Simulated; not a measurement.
Given:

```xyz
10
Lattice="2.6034 1.5031 4.5681 -2.6034 1.5031 4.5681 0.0000 -3.0062 4.5681" Properties=species:S:1:pos:R:3 pbc="T T T"
Li     0.0000     0.0000     3.4260
Li     0.0000     0.0000    10.2781
Nb     0.0000     0.0000     6.8521
Nb     0.0000     0.0000     0.0000
O     -0.6137    -1.5031     5.7101
O      0.6137     1.5031     7.9941
O      1.6086     0.2201     5.7101
O     -1.6086    -0.2201     7.9941
O     -0.9949     1.2830     5.7101
O      0.9949    -1.2830     7.9941
```

Level of theory: PBEsol, rigid bands (plane waves, PAW, scalar-relativistic). Condition of this run: hydrostatic pressure -2 GPa (the target of the relaxation). Geometry: cell and atoms relaxed with PBEsol, then loaded as said.

Problem. What conductivity effective mass do dilute holes have at 300 K?

Solution. 3.0 (x), 3.0 (y), 2.8 (z) mₑ.

Problem. Predict the electron conductivity mass (n e² τ/σ) at 300 K, by direction if it differs.

Solution. 0.70 (x), 0.70 (y), 0.47 (z) mₑ.

Problem. And the band gap?

Solution. 2.51 eV at this level; semilocal functionals usually fall short of the measured gap.

Rigid bands, one relaxation time for all states, no polarons. Spin-orbit coupling is left out; where it splits the top of the valence band it changes the hole mass and lowers the gap by about a third of the splitting.

LiNbO3 under load (space group R-3c) is not the form stable at room temperature and pressure; it is a metastable, high-pressure, high- or low-temperature or hypothetical form.
